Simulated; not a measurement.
# How the chemistry of the join moves the hole barrier: C49 TiSi2 (0 1 0) on silicon (0 0 1)

Periodic stacks without vacuum, C49 TiSi2 (0 1 0) on silicon (0 0 1); both interfaces of a cell carry the change, in one in-plane cell and from one registry, and each cell is one relaxation from one start. Barriers are from the Fermi level to the substrate's bulk edges by the potential line-up, at PBE, whose gaps run too small. 1 further cells gave no line-up that passed the checks and are left out.

Plane-wave PAW runs of the program, PBE at 420 eV, without spin–orbit coupling or a Hubbard term. The relaxations are without spin polarisation. The cells are models built for this series, cut from the relaxed bulk crystals, not measured interface structures. A relaxation keeps the symmetry of its start, so reconstructions that lower it weren't open to the cells that start above P1.

| interface | hole barrier (eV) | electron barrier (eV) | shift of the hole barrier (eV) | Pauling electronegativity of the guest |
|---|---|---|---|---|
| as cut | 0.30 | 0.31 | 0 | – |
| Ga on 2 of 4 substrate sites at each interface | 0.09 | 0.52 | -0.21 | 1.81 |
| B on 4 of 4 substrate sites at each interface | 0.11 | 0.50 | -0.19 | 2.04 |
| half a monolayer of S at both interfaces | 0.13 | 0.48 | -0.17 | 2.58 |
| B on 2 of 4 substrate sites at each interface | 0.16 | 0.45 | -0.14 | 2.04 |
| half a monolayer of Te at both interfaces | 0.16 | 0.45 | -0.14 | 2.10 |
| P on 4 of 4 substrate sites at each interface | 0.47 | 0.14 | +0.17 | 2.19 |
| Sb on 2 of 4 substrate sites at each interface | 0.50 | 0.11 | +0.20 | 2.05 |
| P on 2 of 4 substrate sites at each interface | 0.51 | 0.10 | +0.21 | 2.19 |
| As on 2 of 4 substrate sites at each interface | 0.51 | 0.09 | +0.21 | 2.18 |

Shifts are against the cell as cut, whose hole barrier is 0.30 eV. They span -0.21 to +0.21 eV: 5 changes lower it by 0.1 eV or more, 4 raise it as much, and 0 leave it within 0.1 eV.

Guests on 2 of 4 substrate sites at each interface: A least-squares line of the shift against the guest's electronegativity has the slope +1.14 eV per unit and gives 69 % of the variance over these 5 cells; it is a correlation over few cells, and electronegativity doesn't set the sign. B and Sb, almost equal in electronegativity, shift the barrier in opposite directions. The sign follows the guest's group: B and Ga, acceptors in silicon, lower the hole barrier, while P, As and Sb, donors in silicon, raise it.
